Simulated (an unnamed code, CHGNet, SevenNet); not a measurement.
## Equilibrium lattice constant a of LaOF (P4/nmm, No. 129, 6 atoms in the cell; start mp-7100) at several levels of theory

No measured value is used here.

```
level (code)     value (Å)
---------------  ---------
CHGNet 0.3.0         4.092
CHGNet-r²SCAN        4.072
SevenNet-l3i5        4.092
LDA (unnamed code)             ?
PBE (unnamed code)         4.095
PBEsol (unnamed code)          ?
r²SCAN (unnamed code)      4.077
```

Question: What belongs in the gaps?

Answer: 
- LDA (unnamed code), value (Å): 4.001
- PBEsol (unnamed code), value (Å): 4.040

CHGNet 0.3.0, CHGNet-r²SCAN, SevenNet-l3i5, PBE: the relaxation could not lower the start's symmetry, so the cell can be a saddle point above a distorted one. Cutoffs differ between the levels. The unnamed code's density-functional and Hartree–Fock values are scalar-relativistic unless marked +SOC, with PAW data made under PBE.

Machine-learned potentials (CHGNet 0.3.0, CHGNet-r²SCAN, SevenNet-l3i5) are trained on DFT data: a solid inside that data is no test of them.

A start named mp-… is a Materials Project structure, which need not be a measured phase.
